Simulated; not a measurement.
This concerns the formation energy of V_Li in Li (bcc, Im-3m). Reaction: 53 Li (bcc) → cell A.

Cell A: a supercell of 54 sites of Li (bcc, Im-3m) with one empty Li site amid 8 Li; spin state with PBE: run without spin, k-point mesh 4×4×4.
```xyz
53
Lattice="10.3128 0.0000 0.0000 0.0000 10.3128 0.0000 0.0000 0.0000 10.3128" Properties=species:S:1:pos:R:3 pbc="T T T"
Li     1.5952     1.5952     1.5952
Li     0.0000     0.0000     3.5575
Li     1.7371     1.7371     5.1564
Li     0.0000     0.0000     6.7552
Li     1.5952     1.5952     8.7176
Li     0.0000     3.5575     0.0000
Li     1.7371     5.1564     1.7371
Li     0.0000     3.4102     3.4102
Li     1.7177     5.1564     5.1564
Li     0.0000     3.4102     6.9025
Li     1.7371     5.1564     8.5757
Li     0.0000     6.7552     0.0000
Li     1.5952     8.7176     1.5952
Li     0.0000     6.9025     3.4102
Li     1.7371     8.5757     5.1564
Li     0.0000     6.9025     6.9025
Li     1.5952     8.7176     8.7176
Li     3.5575     0.0000     0.0000
Li     5.1564     1.7371     1.7371
Li     3.4102     0.0000     3.4102
Li     5.1564     1.7177     5.1564
Li     3.4102     0.0000     6.9025
Li     5.1564     1.7371     8.5757
Li     3.4102     3.4102     0.0000
Li     5.1564     5.1564     1.7177
Li     3.3949     3.3949     3.3949
Li     5.1564     5.1564     5.1564
Li     3.3949     3.3949     6.9179
Li     5.1564     5.1564     8.5951
Li     3.4102     6.9025     0.0000
Li     5.1564     8.5757     1.7371
Li     3.3949     6.9179     3.3949
Li     5.1564     8.5951     5.1564
Li     3.3949     6.9179     6.9179
Li     5.1564     8.5757     8.5757
Li     6.7552     0.0000     0.0000
Li     8.7176     1.5952     1.5952
Li     6.9025     0.0000     3.4102
Li     8.5757     1.7371     5.1564
Li     6.9025     0.0000     6.9025
Li     8.7176     1.5952     8.7176
Li     6.9025     3.4102     0.0000
Li     8.5757     5.1564     1.7371
Li     6.9179     3.3949     3.3949
Li     8.5951     5.1564     5.1564
Li     6.9179     3.3949     6.9179
Li     8.5757     5.1564     8.5757
Li     6.9025     6.9025     0.0000
Li     8.7176     8.7176     1.5952
Li     6.9179     6.9179     3.3949
Li     8.5757     8.5757     5.1564
Li     6.9179     6.9179     6.9179
Li     8.7176     8.7176     8.7176
```

Reference: Li (bcc, Im-3m), 54 atoms in the cell, the relaxed perfect crystal repeated, atoms not moved again, k-point mesh 4×4×4 on the run's own vectors.

All numbers come from an electronic-structure code, plane waves with PAW, the program's default PAW set, cutoff 420 eV, 500 eV for r2SCAN. The structures are at rest with PBE, within the held lattices; other levels are single points on them. Neutral cells; Fermi-Dirac smearing of at most 0.10 eV in the solids, energies taken to zero width. The lattices are those relaxed with PBE, so at other levels the solids can be strained, which adds to the spread. Larger cells are relaxed from a start prepared with the learned potential CHGNet, on a coarser mesh till forces fall under 0.03 eV/Å, which some starts already meet. A dispersion term (D3(BJ), or D4 for r2SCAN) was computed beside these levels and is taken off wherever the name lacks it. The PAW files were made for PBE and serve at the other functionals too. Space groups of crystals are read within 0.01 Å. Static lattices, no vibrational contributions. The structures are the rest points that the relaxations reached, not proven lowest. No correction for cell size. Mesh and cell size may move defect energies by 0.1 eV or more. Cell A has symmetry Pm-3m within 0.02 Å and got no random move, so less symmetric positions, which may lie lower, weren't tried.

**Question.** Give the value at the level r2SCAN.

**Answer.** 0.53 eV, for 53 Li (bcc) → cell A.

**Question.** What do the other levels give, and how wide is the spread?

**Answer.** 
| Functional | value (eV) | less r2SCAN |
|---|---|---|
| PBE+D3(BJ) | 0.69 | 0.16 |
| r2SCAN+D4 | 0.53 | 0.00 |

The levels shown span 0.16 eV, from r2SCAN (0.53) to PBE+D3(BJ) (0.69).
